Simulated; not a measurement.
Base system: AlP in the zinc blende structure (space group F-43m, No. 216; a = 5.5078 Å). Axes: x, y, z lie along the cube axes.

Computed with PBE, PAW, 420 eV (no SOC).

For the base:

- Pressure: 0.00 GPa

Modification: the cell is compressed by 5.34 % along x with no lateral relaxation, atoms relaxed at fixed cell.

**Question.** What happens to the pressure?

**Answer.** The pressure (mean of the normal stresses, compression positive) goes from zero to 4.95 GPa.

The cells carry an imposed strain or load. No phonon test of stability was made.
